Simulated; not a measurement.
# Several settings converged on Re (P-3m1, 2 atoms in the cell)

```
CELL_PARAMETERS angstrom
      1.37310    -2.37828     0.00000
      1.37310     2.37828     0.00000
      0.00000     0.00000     4.43770
ATOMIC_POSITIONS crystal
  Re 0.33333 0.66667 0.26127
  Re 0.66667 0.33333 0.75000
```

Base method: PBE (plane waves, PAW).

Base settings: basis.ecutwfc = 420 eV; kpoints.mp_grid.grid = 14 14 8; hamiltonian.xc = pbe; hamiltonian.pseudopotentials = {kind: paw} (the program's default PAW files); scf.occupations.method = gaussian; scf.occupations.width = 0.1 eV.

The count of work is k-points × plane waves × bands × iterations; it is no time. 

**The width of Fermi-Dirac smearing**

In this ladder: kpoints.mp_grid.grid = 23 23 13; scf.occupations.method = fermi_dirac.

Narrow widths need finer meshes than wide ones, so the last steps can hold mesh noise.

Only quantities that move along the ladder and can be compared are tabulated; pressure and forces are left out, as mesh noise rules them at narrow widths.

```tsv
scf.occupations.width	free energy less the last step's (meV/atom)	energy extrapolated to zero width less the last step's (meV/atom)
1 eV	-1400.53	7.47
0.5 eV	-342.00	6.37
0.3 eV	-117.82	4.41
0.2 eV	-48.95	2.34
0.1 eV	-9.26	0.49
0.05 eV	0.00	0.00
```

Widest scf.occupations.width that holds the energy extrapolated to zero width within 1 meV/atom of the last step, with all finer ones: 0.1 eV; the step before is off by 2.3 meV/atom.

Widest scf.occupations.width that holds the free energy within 5 meV/atom: not settled: the last two steps still differ by 9.3 meV/atom, over half the tolerance, so the ladder does not show it.

The extrapolation to zero width removes most of the smearing's effect on the energy.

**The width of Methfessel-Paxton smearing**

In this ladder: kpoints.mp_grid.grid = 23 23 13; scf.occupations.method = methfessel_paxton.

Narrow widths need finer meshes than wide ones, so the last steps can hold mesh noise.

Only quantities that move along the ladder and can be compared are tabulated; pressure and forces are left out, as mesh noise rules them at narrow widths.

```csv
scf.occupations.width,free energy less the last step's (meV/atom)
1 eV,11.04
0.5 eV,2.95
0.3 eV,0.90
0.2 eV,0.36
0.1 eV,0.01
0.05 eV,0.00
```

Widest scf.occupations.width that holds the free energy within 5 meV/atom of the last step, with all finer ones: 0.5 eV; the step before is off by 11 meV/atom.

**The mesh under tetrahedron occupations**

In this ladder: scf.occupations.method = tetrahedron; scf.occupations.width = default.

Only quantities that move along the ladder and can be compared are tabulated.

| kpoints.mp_grid.grid | free energy less the last step's (meV/atom) | pressure (GPa) | largest difference of a force vector from the last step's (eV/Å) | count of work / last |
|---|---|---|---|---|
| 6 6 3 | -42.51 | 12.34 | 0.095 | 0.011 |
| 7 7 4 | 3.18 | 12.68 | 0.546 | 0.018 |
| 9 9 5 | 0.65 | 12.93 | 0.047 | 0.031 |
| 11 11 6 | 3.16 | 12.79 | 0.140 | 0.053 |
| 13 13 7 | -0.83 | 12.65 | 0.027 | 0.079 |
| 17 17 9 | -0.36 | 12.67 | 0.020 | 0.16 |
| 21 21 11 | -0.14 | 12.59 | 0.006 | 0.30 |
| 26 26 14 | 0.08 | 12.60 | 0.022 | 0.56 |
| 32 32 17 | 0.00 | 12.59 | 0.000 | 1.0 |

Coarsest kpoints.mp_grid.grid that holds the pressure within 0.1 GPa of the last step, with all finer ones: 13 13 7, at 0.079 of the last step's count of work; the step before is off by 0.20 GPa.

Coarsest kpoints.mp_grid.grid that holds the forces within 0.01 eV/Å: not settled: the last two steps still differ by 0.022 eV/Å, over half the tolerance, so the ladder does not show it.

Coarsest kpoints.mp_grid.grid that holds the free energy within 5 meV/atom of the last step, with all finer ones: 7 7 4, at 0.018 of the last step's count of work; the step before is off by 43 meV/atom.

On the base run: the starting cell has typed, rounded lattice constants, without a prior relaxation at this level. Its lattice was rescaled by up to half a per cent. One atom was moved a little off its site on purpose. Spin polarisation is off. In the base run, with a pressure of about 13 GPa the cell is away from its equilibrium volume at this level. The program's pressure includes its estimate of the finite-basis (Pulay) stress.

Left out of this page: 4 runs of the series outside the window shown, repeating another row's setting, or not comparable.

Keys are those of the program.
